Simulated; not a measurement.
Effect of biaxial strain +1.67 %, plane normal [111], relaxed out of plane on Mg2Ge

The reference is Mg₂Ge in the anti-fluorite structure (space group Fm-3m, No. 225; a = 6.421 Å). Axes: x, y, z lie along the cube axes.

Now apply this change: biaxial strain +1.67 %, plane normal [111], relaxed out of plane (Cartesian); in-plane vectors clamped, the third vector and the atoms free.

The values are results of PBE (plane waves to 420 eV, PAW, scalar-relativistic without spin-orbit coupling), not measurements. Settings: 9×9×9 k-points, 0.05 eV Fermi–Dirac smearing.

The volume per atom goes up by 0.584 Å³, from 22.06 Å³ to 22.65 Å³ and the space group becomes R-3m (No. 166) (base: Fm-3m (No. 225)). The shortest interatomic distance drops by 0.012 Å (2.780 Å → 2.768 Å) and the energy increases by 4.3 meV/atom. The pressure (mean of the normal stresses, compression positive) goes from zero to -1.20 GPa and the band gap drops by 0.084 eV (0.17 eV → 0.08 eV). The gap character is indirect, Γ → F and the smallest direct gap decreases by 0.235 eV to 0.71 eV. The valence-band top at Γ (three highest levels, from the VBM) goes from 0.00, 0.00, 0.00 eV to 0.00, -0.11, -0.11 eV and the out-of-plane strain comes out as -0.70 %. The ratio −ε⊥/ε∥ amounts to 0.42 and the mean in-plane stress (compression positive) comes out as -1.8 GPa.

No phonon test of stability was made. A zero or small gap of Mg2Ge can be the functional's error rather than a property of the material. k-point labels follow each cell's own Brillouin zone.

The program is a quantum-chemistry and plane-wave code.
